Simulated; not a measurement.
A structure of SiC-ML on SiC-ML (facing C atop C, which symmetry holds and which is mostly a maximum against sliding; SiC-ML a predicted or substrate-bound sheet, here free) off equilibrium:

```
CELL_PARAMETERS angstrom
      3.09123     0.00000     0.00000
     -1.54562     2.67709     0.00000
      0.00000     0.00000    21.55000
ATOMIC_POSITIONS crystal
  Si 0.33333 0.66667 0.41763
  C  0.66667 0.33333 0.41763
  Si 0.00000 0.00000 0.58237
  C  0.66667 0.33333 0.58237
```

All values below come from PBE+D3(BJ) (plane waves to 420 eV, PAW). Scalar-relativistic, without spin–orbit coupling. Its k-point mesh 12×12×1, Fermi–Dirac width 0.01 eV. A dipole correction is on.

Task: What forces act on the atoms (eV/Å, in the order given)?

Result: 
| atom | Fx | Fy | Fz |
|---|---|---|---|
| Si1 | 0.000 | 0.000 | -0.072 |
| C2 | 0.000 | 0.000 | -0.118 |
| Si3 | 0.000 | 0.000 | 0.072 |
| C4 | 0.000 | 0.000 | 0.116 |
